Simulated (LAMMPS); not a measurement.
Consider a symmetric tilt boundary about [1-10] in Fe (bcc), boundary plane (7 7 10) of one grain on (-7 -7 10) of the other (0 K).

Level of theory: classical force field (static), pair style eam/fs, file Fe_mm.eam.fs, run in LAMMPS.

Starting crystal:

```cif
data_Fe2
_chemical_formula_sum 'Fe2'
_space_group_name_H-M_alt 'Im-3m'
_space_group_IT_number 229
_space_group_name_Hall '-I 4 2 3'
_cell_length_a 2.85532
_cell_length_b 2.85532
_cell_length_c 2.85532
_cell_angle_alpha 90.000
_cell_angle_beta 90.000
_cell_angle_gamma 90.000
loop_
_atom_site_label
_atom_site_type_symbol
_atom_site_symmetry_multiplicity
_atom_site_Wyckoff_symbol
_atom_site_fract_x
_atom_site_fract_y
_atom_site_fract_z
_atom_site_occupancy
Fe1 Fe 2 a 0.00000 0.00000 0.00000 1
```

Problem. What does the simulation give for the disorientation (full cubic symmetry), the boundary energy (lowest found)?

Solution. disorientation (full cubic symmetry): 62.64 °; boundary energy (lowest found): 1.16 J/m².
